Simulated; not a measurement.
Start of a relaxation of rock-salt BaO (0 0 1) on germanium (0 0 1) (film strained to the substrate, started from cuts of the bulks and a machine-learned relaxation; slabs Ge12 and Ba4O4, which can lie off the formulas), prepared with a machine-learned potential:

```yaml
crystal:
  lattice:
    - [4.07294, 0.00000, 0.10882]
    - [0.00000, 4.07294, -0.00753]
    - [1.11071, -0.05469, 27.75730]
  atoms:
    - { symbol: Ge, position: [0.10826, 0.00865, 0.08160] }
    - { symbol: Ge, position: [0.63154, 0.89391, 0.03071] }
    - { symbol: Ge, position: [0.51659, 0.50192, 0.18620] }
    - { symbol: Ge, position: [0.04371, 0.50832, 0.13453] }
    - { symbol: Ge, position: [0.96907, 0.00025, 0.29009] }
    - { symbol: Ge, position: [0.49004, 0.00213, 0.23808] }
    - { symbol: Ge, position: [0.45914, 0.50585, 0.39366] }
    - { symbol: Ge, position: [0.97981, 0.50128, 0.34164] }
    - { symbol: Ge, position: [0.91649, 0.02815, 0.49715] }
    - { symbol: Ge, position: [0.44022, 0.00840, 0.44555] }
    - { symbol: Ge, position: [0.36280, 0.37857, 0.59997] }
    - { symbol: Ge, position: [0.88495, 0.52940, 0.55045] }
    - { symbol: Ba, position: [0.27966, 0.43224, 0.76670] }
    - { symbol: Ba, position: [0.83212, 0.91784, 0.66665] }
    - { symbol: Ba, position: [0.16561, 0.42950, 0.96465] }
    - { symbol: Ba, position: [0.72376, 0.93464, 0.86495] }
    - { symbol: O, position: [0.77494, 0.92422, 0.76746] }
    - { symbol: O, position: [0.33354, 0.44267, 0.66719] }
    - { symbol: O, position: [0.65961, 0.95226, 0.96343] }
    - { symbol: O, position: [0.23524, 0.43314, 0.86418] }
```

Computed with PBE (plane waves to 420 eV, PAW). Scalar-relativistic, without spin–orbit coupling; the runs are not spin-polarised. Its k-point mesh 6×6×1, Fermi–Dirac width 0.05 eV.

Held fixed: cell quantities a, b, gamma; free forces relaxed under 0.04 eV/Å.

Problem. What does it relax into, and how much energy is released?

Solution. The energy falls by 0.716 eV, and the end has space group P1.

```yaml
crystal:
  lattice:
    - [4.07254, 0.00001, 0.12273]
    - [-0.00022, 4.07294, 0.00014]
    - [1.21634, -0.00326, 27.34989]
  atoms:
    - { symbol: Ge, position: [0.10923, 0.03571, 0.07787] }
    - { symbol: Ge, position: [0.63199, 0.81984, 0.03241] }
    - { symbol: Ge, position: [0.55675, 0.52268, 0.18403] }
    - { symbol: Ge, position: [0.08316, 0.53622, 0.13132] }
    - { symbol: Ge, position: [0.00356, 0.02615, 0.28938] }
    - { symbol: Ge, position: [0.53001, 0.02301, 0.23673] }
    - { symbol: Ge, position: [0.45109, 0.52325, 0.39474] }
    - { symbol: Ge, position: [0.97756, 0.52616, 0.34208] }
    - { symbol: Ge, position: [0.89856, 0.03622, 0.50014] }
    - { symbol: Ge, position: [0.42503, 0.02292, 0.44743] }
    - { symbol: Ge, position: [0.34843, 0.32021, 0.59908] }
    - { symbol: Ge, position: [0.87127, 0.53571, 0.55361] }
    - { symbol: Ba, position: [0.26438, 0.39309, 0.76686] }
    - { symbol: Ba, position: [0.81508, 0.89835, 0.66569] }
    - { symbol: Ba, position: [0.16530, 0.39810, 0.96577] }
    - { symbol: Ba, position: [0.71615, 0.89363, 0.86469] }
    - { symbol: O, position: [0.76525, 0.94485, 0.76652] }
    - { symbol: O, position: [0.31271, 0.46765, 0.66982] }
    - { symbol: O, position: [0.66822, 0.96744, 0.96166] }
    - { symbol: O, position: [0.21338, 0.44213, 0.86501] }
```
